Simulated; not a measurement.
**TlCl: response to strain**

The reference is TlCl in the CsCl type structure (space group Pm-3m, No. 221; a = 3.900 Å). Axes: x, y, z lie along the cube axes.

Strains are applied to the cell and any free atomic positions relax; under biaxial strain the out-of-plane vector relaxes too.

The values are results of PBE, spin-orbit coupling left out, not measurements.

```tsv
biaxial strain, plane normal [001], relaxed out of plane (%)	band gap (eV)
-3	1.92
-2.5	1.97
-2	2.02
-1.5	2.07
-1	?
-0.5	2.16
0	2.20
```

Q: Fit E_g = E₀ + Dε (ε in %) to the rows shown and predict the withheld row.

A: Least squares on the printed values gives E₀ = 2.20 eV, D = 93.7 meV per % of strain (largest residual 0.01 eV); this predicts 2.11 eV, and the run gives 2.11 eV, in agreement.

Spin-orbit coupling, missing from the scalar runs, can matter with Tl. No phonon test of stability was made.
